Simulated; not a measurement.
**A computed series for hypothetical diamond Li: response to strain**

Base system: Li in the diamond structure (space group Fd-3m, No. 227; a hypothetical phase, not in the database extracts checked; relaxed with 0.1 eV smearing).

```
CELL_PARAMETERS angstrom
      0.00000     2.95580     2.95580
      2.95580     0.00000     2.95580
      2.95580     2.95580     0.00000
ATOMIC_POSITIONS crystal
  Li 0.25000 0.25000 0.25000
  Li 0.00000 0.00000 0.00000
```

Strains are applied to the cell and any free atomic positions relax.

Levels (PAW): PBE (420 eV, no spin-orbit coupling); PBEsol (420 eV, without spin-orbit coupling).

The base cell above is that of PBE; each level relaxes its own structures.

Notes on the quantities. energy relative to the base: free energy F.

```json
[
 {"case": "isotropic strain −1.01 %", "energy relative to the base, PBE": "+0.4 meV/atom", "energy relative to the base, PBEsol": "+0.4 meV/atom"},
 {"case": "isotropic strain +2.44 %", "energy relative to the base, PBE": "+2.2 meV/atom", "energy relative to the base, PBEsol": "+2.2 meV/atom"},
 {"case": "isotropic strain +2.72 %", "energy relative to the base, PBE": "+2.7 meV/atom", "energy relative to the base, PBEsol": "+2.7 meV/atom"}
]
```

The two levels agree to within 0.1 meV/atom in every case. They put the cases in the same order.

Stability against distortions was not tested.
